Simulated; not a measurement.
Given:

```
CELL_PARAMETERS angstrom
      0.00000     2.73007     2.73007
      2.73007     0.00000     2.73007
      2.73007     2.73007     0.00000
ATOMIC_POSITIONS crystal
  Ca 0.00000 0.00000 0.00000
  F  0.25000 0.25000 0.25000
  F  0.75000 0.75000 0.75000
```

No spin polarisation.

Method: r2SCAN, PAW, 500 eV (spin-orbit coupling left out). k-mesh 11×11×11 (Γ-centred); smearing 0.05 eV (Fermi–Dirac).

### Question
Predict the smallest direct gap, gap character, band gap and width of the top valence band.

### Answer
- Smallest direct gap: 8.22 eV
- Gap character: indirect, X → Γ
- Band gap: 7.96 eV
- Width of the top valence band: 0.84 eV

Load acts through the strain it causes; cell and atoms are relaxed under it. Stability against distortions was not tested. The cell was made from CaF₂ in the fluorite structure (space group Fm-3m, No. 225) by this change: pressure −1 GPa.
